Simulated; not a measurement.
Consider the following.

End structure of H on the 1x1 (100) surface of rock-salt MgO (cut with top plane Mg + O), one in a 2x2 cell, started at the site 'top O':

```yaml
crystal:
  lattice:
    - [6.01553, 0.00000, 0.00000]
    - [0.00000, 6.01553, 0.00000]
    - [0.00000, 0.00000, 25.50000]
  atoms:
    - { symbol: Mg, position: [0.25000, 0.25000, 0.37584] }
    - { symbol: Mg, position: [0.25000, 0.75000, 0.37584] }
    - { symbol: Mg, position: [0.75000, 0.25000, 0.37584] }
    - { symbol: Mg, position: [0.75000, 0.75000, 0.37584] }
    - { symbol: O, position: [0.00000, 0.00000, 0.37390] }
    - { symbol: O, position: [0.00000, 0.50000, 0.37390] }
    - { symbol: O, position: [0.50000, 0.00000, 0.37390] }
    - { symbol: O, position: [0.50000, 0.50000, 0.37390] }
    - { symbol: Mg, position: [0.00000, 0.00000, 0.45809] }
    - { symbol: Mg, position: [0.00000, 0.50000, 0.45809] }
    - { symbol: Mg, position: [0.50000, 0.00000, 0.45809] }
    - { symbol: Mg, position: [0.50000, 0.50000, 0.45809] }
    - { symbol: O, position: [0.25000, 0.25000, 0.45846] }
    - { symbol: O, position: [0.25000, 0.75000, 0.45846] }
    - { symbol: O, position: [0.75000, 0.25000, 0.45846] }
    - { symbol: O, position: [0.75000, 0.75000, 0.45846] }
    - { symbol: Mg, position: [0.25000, 0.25000, 0.53836] }
    - { symbol: Mg, position: [0.25000, 0.75000, 0.54291] }
    - { symbol: Mg, position: [0.75000, 0.25000, 0.54291] }
    - { symbol: Mg, position: [0.75000, 0.75000, 0.54160] }
    - { symbol: O, position: [0.00296, 0.00296, 0.54266] }
    - { symbol: O, position: [0.00296, 0.49704, 0.54266] }
    - { symbol: O, position: [0.49704, 0.00296, 0.54266] }
    - { symbol: O, position: [0.49704, 0.49704, 0.54266] }
    - { symbol: Mg, position: [0.99110, 0.99110, 0.62687] }
    - { symbol: Mg, position: [0.99110, 0.50890, 0.62687] }
    - { symbol: Mg, position: [0.50890, 0.99110, 0.62687] }
    - { symbol: Mg, position: [0.50890, 0.50890, 0.62687] }
    - { symbol: O, position: [0.25000, 0.25000, 0.63747] }
    - { symbol: O, position: [0.25000, 0.75000, 0.62555] }
    - { symbol: O, position: [0.75000, 0.25000, 0.62555] }
    - { symbol: O, position: [0.75000, 0.75000, 0.62483] }
    - { symbol: H, position: [0.25000, 0.25000, 0.67685] }
```

Set-up: 33 atoms, 6.4 Å thick at the start under the adsorbate (thin: gaps and levels are the slab's own); mesh 3x3x1; 0.01 eV smearing; dipole correction on; single point; on the structure that PBE left under its start's symmetry; spin-polarised, ending with about 0.3 μB a cell, a value that depends on the mesh; orders that need a larger cell were not tried, no spin-orbit, no U, no dispersion correction. The slab shows no gap on its mesh. The program's check for a lower electronic state was not made. At the end it is bonded to O. In PBE it is, or lies within 0.03 eV of, the lowest of the starts that converged; the order may differ at this level.

A negative adsorption energy means that the adsorbate is more stable on the surface than in its reference.

Q: Estimate the adsorption energy against ½ H2(g) at the same level that the program with r2SCAN, at the PBE geometry and the start's symmetry returns for this input.

A: 2.07 eV

Q: What is the computed change of the step from the bottom to the top vacuum level, against the clean slab (r2SCAN, at the PBE geometry and the start's symmetry)?

A: 1.35 eV
